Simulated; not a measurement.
A relaxed cell of amorphous Ge45Se45 (4.93 g/cm³) is scaled in volume and its atoms relax again. These are PBE-D3(BJ), scalar-relativistic without spin-orbit coupling, PAW (unnamed code default set, large-core Se) (plane waves to 420 eV) values and carry that method's errors. Sampling: one k-point at (1/4, 1/4, 1/4); Fermi-Dirac width 0.05 eV; no spin polarisation.

A CHGNet melt-quench gave the starting glass, which DFT then relaxed. The hot cell started wider than the set density and was brought back towards it in steps. It is the lowest in DFT energy of 8 quenches. It is a model cell: composition and starting density were chosen by hand, and all elements were melted together. The geometry includes D3(BJ) dispersion. Its density started from a set value of 4.93 and ended at 4.93 g/cm³. The quench (nominally 30 K/ps over its main leg) was far faster than any real one, so the model tends to hold more defects than a real film. A cell of this size samples the disorder only roughly. Volume and shape were free in the relaxation.

Bonds are counted up to Ge-Ge 2.85 Å, Ge-Se 2.92 Å, Se-Se 2.76 Å.

Unscaled, the mean coordination (metal atoms count anions alone where O, N, F or Cl are present) is Ge 3.56, Se 2.71.

Problem. The volume is scaled by +3 % and the atoms relax again in the fixed cell. Give density, energy change, pressure and coordination.

Solution. 
| volume change | density (g/cm3) | energy change (meV/atom) | pressure (GPa) | coordination Ge | coordination Se |
|---|---|---|---|---|---|
| +3 % | 4.79 | +1 | -0.7 | 3.47 | 2.67 |
